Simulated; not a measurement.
Input:

```yaml
crystal:
  lattice:
    - [3.24221, 0.00000, 0.00000]
    - [-1.62110, 2.87410, 0.00000]
    - [0.00000, 0.00000, 3.19418]
  atoms:
    - { symbol: Mo, position: [0.99900, 0.99801, 0.00000] }
    - { symbol: P, position: [0.66766, 0.33533, 0.50000] }
```

No spin polarisation.

Level of theory: DFT with PBE, PAW potentials and a 420 eV plane-wave cutoff, without spin-orbit coupling. Γ-centred 20×20×18 mesh, Fermi–Dirac width 0.1 eV.

What pressure (mean of the normal stresses, compression positive) does the calculation give?

-4.5 GPa.

Estimate the band gap.

Zero.

The cells carry an imposed strain or load. No phonon test of stability was made. The final runs are not spin-polarised. The cell was made from MoP (space group P-6m2, No. 187) by this change: uniaxial strain ε_yy = +2.36 %.
